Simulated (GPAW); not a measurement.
**A worked fit of the energy against the vacuum, with one run withheld: a (111) slab of Ge (cut from a parent of space group no. 227; 4 atoms in the cell)**

```
Ge
1.0
    4.02081     0.00000     0.00000
    2.01041     3.48213     0.00000
    0.00000     0.00000    35.74522
Ge
4
Direct
  0.25000   0.25000   0.41964
  0.25000   0.25000   0.48852
  0.58333   0.58333   0.51148
  0.58333   0.58333   0.58036
```

Method of the run: PBE, GPAW PAW datasets PBE (gpaw-data 1.0.1) (plane waves; GPAW).

Base settings: mode = pw; ecut = 600 eV; xc = PBE; kpts = 3 3 1; mesh shift (steps) = 0 0 0; occupations.name = fermi-dirac; occupations.width = 0.01 eV; nbands = -12; convergence.forces = 0.001 eV/Å; symmetry.symmorphic = false.

The last step of the ladder, which sets the zero, is vacuum between outermost atoms (Å) = 30.0.

The starting cell has typed, rounded lattice constants, without a prior relaxation at this level. The slab is cut from that crystal, and its faces are unrelaxed. Its lattice was rescaled by up to half a per cent. Spin polarisation is off, though cut faces can carry moments; the slab shows no gap. Without a gap this mesh is coarse (it stands for a supercell whose shortest in-plane vector is 12 Å).

The differences are negative here: closer images bind.

An empirical form: the interaction of two facing surfaces decays exponentially with the gap, by the tails of the wave functions or, on ionic faces, by the in-plane pattern of charges: ln|ΔF| = a + b·d. One k-point is taken across the vacuum.

```
vacuum (Å)  size of F less the last step's (meV/atom)  ln of it
----------  -----------------------------------------  --------
3.0                                            174.59     5.162
4.0                                             45.98     3.828
5.0                                             13.44     2.598
6.0                                                 ?         ?
7.0                                              1.64     0.495
```

**Question.** Fit the line to the 4 rows given and predict the withheld one.

**Answer.** Means: x̄ = 4.7500, ȳ = 3.0208. Σ(x − x̄)(y − ȳ) = -10.14 and Σ(x − x̄)² = 8.750, so b = -1.159 and a = ȳ − b·x̄ = 8.5260; the decay length is 0.86 Å. The largest residual of the fitted rows is 0.13. At x = 6.0 the line gives 1.572, that is 4.82 meV/atom. The run gave 4.66 meV/atom, a miss of 0.16 meV/atom (3 %). The table is a window of a longer ladder. The rows were chosen because the form fits them, the withheld one included, so this shows the method and is no test of the form.

Left out of this page: 7 runs of the series outside the window shown, repeating another row's setting, or not comparable.
